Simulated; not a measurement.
A run: Mg2Sn with a change (biaxial strain +0.83 %, plane normal [111], relaxed out of plane); DFT with PBEsol, PAW potentials and a 420 eV plane-wave cutoff, scalar-relativistic without spin-orbit coupling.

Input:

Input:
```yaml
crystal:
  lattice:
    - [4.8105378468, 0, 0]
    - [2.4052689234, 4.1660479812, 0]
    - [2.4052689234, -1.3886826604, 3.8792892843]
  atoms:
    - { symbol: Mg, position: [0.5, 0.25, 0.75] }
    - { symbol: Mg, position: [0.5, 0.75, 0.25] }
    - { symbol: Sn, position: [0, 0, 0] }
basis: { ecutwfc: 420, ecutrho_ratio: 4, xc_grid: 2, fft_grid_basis: typed }
kpoints: { mp_grid: { grid: [15, 15, 15] } }
hamiltonian:
  xc: pbesol
  dispersion: none
  pseudopotentials: { kind: paw }
scf: { occupations: { method: fermi_dirac, width: 0.1 } }
relax: { f_tol: 0.005, max_steps: 50, cell: { stress_tol: 0.01, fix: [a, b, gamma] } }
output: { forces: true, stress: true }
checkpoint: { write: state.ck, write_every: 1000 }
```

Output (explanatory and most iteration lines left out):

```
Relaxation: its limit of steps is 50 (relax.max_steps)
Pseudopotential: Mg, paw, valence charge 10
Pseudopotential: Sn, paw, valence charge 14
Crystal: 3 atoms, lattice volume = 77.745 Å³
Basis set: ecut = 420 eV, 1465 PW (Γ), exchange–correlation on 72×72×64 points (8 copies of the dense FFT grid, shifted against one another)
Bands: 21, of which v1, the nominal top of the filled ones, is band 17 counted from 1 (16 counted from 0)
Symmetry: 12 space group operations
Space group: R-3m (ITA 166), of the structure as read, at distance tolerance 4.3e-5 Å
k-points: 344 of 3375
Functional: x = pbesol(κ = 0.804, μ = 0.12345679012345678), c = pbesol(β = 0.046)
SCF iter   1: F=—  HF=-9774.511629 eV  |F-HF|=—  |Δ(HF+E_count)|=         —  Δρ=4.42e-3  dr2=2.44e-2  ethr=1.77e-3  ⟨swp⟩=6.0  Hψ=35667  notcnv=0
SCF iter   2: F=—  HF=-9774.507574 eV  |F-HF|=—  |Δ(HF+E_count)|=   4.06e-3  Δρ=2.80e-3  dr2=1.26e-2  ethr=7.17e-5  ⟨swp⟩=1.0  Hψ=9979  notcnv=0
SCF 1 converged in 7 iterations: F = -9774.505018 eV  dr2 = 5.29e-8
relax step   1: F+E_penalty+E_count = -9774.50501834 eV  Δ(F+E_penalty+E_count) = +0.000e0 eV  max|allowed force component| = 3.589e-2 eV/Å  Δτ_max = 0.0000 Å  P = -0.516 GPa  Ω = 77.745 Å³  fix = [a, b, gamma]  reactions: a -0.819, b -0.819 GPa  (7 SCF iters, dr2 threshold 1.00e-7 eV, accepted)
Crystal: 3 atoms, lattice volume = 77.709 Å³
SCF iter   1: F=—  HF=-9774.505344 eV  |F-HF|=—  |Δ(HF+E_count)|=         —  Δρ=3.87e-4  dr2=7.98e-5  ethr=2.24e-7  ⟨swp⟩=3.0  Hψ=36340  notcnv=0
SCF iter   2: F=—  HF=-9774.505339 eV  |F-HF|=—  |Δ(HF+E_count)|=   5.23e-6  Δρ=2.25e-4  dr2=3.07e-5  ethr=2.24e-7  ⟨swp⟩=1.0  Hψ=7228  notcnv=0
SCF 2 converged in 4 iterations: F = -9774.505334 eV  dr2 = 1.73e-8
relax step   2: F+E_penalty+E_count = -9774.50533439 eV  Δ(F+E_penalty+E_count) = -3.160e-4 eV  max|allowed force component| = 1.354e-3 eV/Å  Δτ_max = 0.0094 Å  P = -0.503 GPa  Ω = 77.709 Å³  energy of the carried Pulay correction = +1.985e-6 eV  fix = [a, b, gamma]  reactions: a -0.758, b -0.758 GPa  (4 SCF iters, dr2 threshold 8.05e-8 eV, accepted)
Crystal: 3 atoms, lattice volume = 77.709 Å³
SCF iter   1: F=—  HF=-9774.505327 eV  |F-HF|=—  |Δ(HF+E_count)|=         —  Δρ=4.34e-6  dr2=1.78e-8  ethr=7.70e-8  ⟨swp⟩=3.3  Hψ=54714  notcnv=0
SCF iter   2: F=—  HF=-9774.505332 eV  |F-HF|=—  |Δ(HF+E_count)|=   5.73e-6  Δρ=2.80e-6  dr2=8.78e-9  ethr=5.24e-11  ⟨swp⟩=3.2  Hψ=15545  notcnv=0
SCF 3 converged in 7 iterations: F = -9774.505332 eV  dr2 = 3.37e-13
SCF converged after 7 iterations
Free energy (F): -9774.505332 eV
Internal energy: -9774.494540 eV  (E = F + TS)
E sigma→0 (E₀):  -9774.499936 eV
Entropy (-TS):   -0.010792 eV (-3.597 meV/atom)
Fermi energy:    6.848599 eV
--- Forces (eV/Å), atoms counted from 1 ---
  atom   1  Mg    -0.00000000     0.00000000    -0.00137660
  atom   2  Mg    -0.00000000     0.00000000     0.00137660
  atom   3  Sn     0.00000000    -0.00000000     0.00000000
--- Stress (GPa, compression-positive) ---
       -0.758219      -0.000000      -0.000000
       -0.000000      -0.758219      -0.000000
       -0.000000      -0.000000       0.007511
  P = ⅓ Tr σ = -0.5030 GPa (-5.030 kbar)
--- Relaxed structure (2 steps of the walk, 2 accepted, 1 SCFs on fresh bases) ---
  cell:  # Å, volume = 77.7094 Å³
    - [4.810537846802717, -2.5903368559066668e-51, -7.235849245484661e-35]
    - [2.4052689234013584, 4.1660479811976465, -1.5257998932475226e-16]
    - [2.4052689234013584, -1.3886826603992157, 3.877535206108167]
  atoms:
    - { symbol: Mg, position: [0.49837861255336013, 0.25081069372332, 0.7524320811699601] }
    - { symbol: Mg, position: [0.5016213874466402, 0.74918930627668, 0.24756791883004015] }
    - { symbol: Sn, position: [-4.4484052066081195e-36, 4.021529366771898e-87, 0.0] }
```

Stability against distortions was not tested. The cell was made from Mg2Sn (space group Fm-3m, No. 225) by this change: biaxial strain +0.83 %, plane normal [111], relaxed out of plane.
